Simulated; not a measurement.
**SnO2: response to strain**

The parent structure is SnO2 in the rutile structure (space group P4_2/mnm, No. 136).

```xyz
6
Lattice="4.7692 0.0000 0.0000 0.0000 4.7692 0.0000 0.0000 0.0000 3.2120" Properties=species:S:1:pos:R:3 pbc="T T T"
Sn     0.0000     0.0000     0.0000
Sn     2.3846     2.3846     1.6060
O      1.4607     1.4607     0.0000
O      3.8453     0.9239     1.6060
O      0.9239     3.8453     1.6060
O      3.3085     3.3085     0.0000
```

Cartesian axes are those of the cell as printed.

Strains are applied to the cell and any free atomic positions relax.

Calculations: unnamed code, PBEsol, PAW, cutoff 420 eV, no SOC.

Notes on the quantities. energy relative to the base: free energy F.

```csv
uniaxial strain ε_xx (%),energy relative to the base (meV/atom)
-3,8.1
-2.4,5.1
-1.8,2.9
-1.2,?
-0.6,0.3
0,0.0
```

Fit ΔE = Aε² + Bε³ (ε in %) to the rows shown and predict the withheld row.

Least squares on the printed values gives A = 0.863 and B = -0.012 meV/atom (largest residual 0.0 meV/atom); this predicts 1.3 meV/atom, and the run gives 1.3 meV/atom, in agreement.

No phonon test of stability was made.
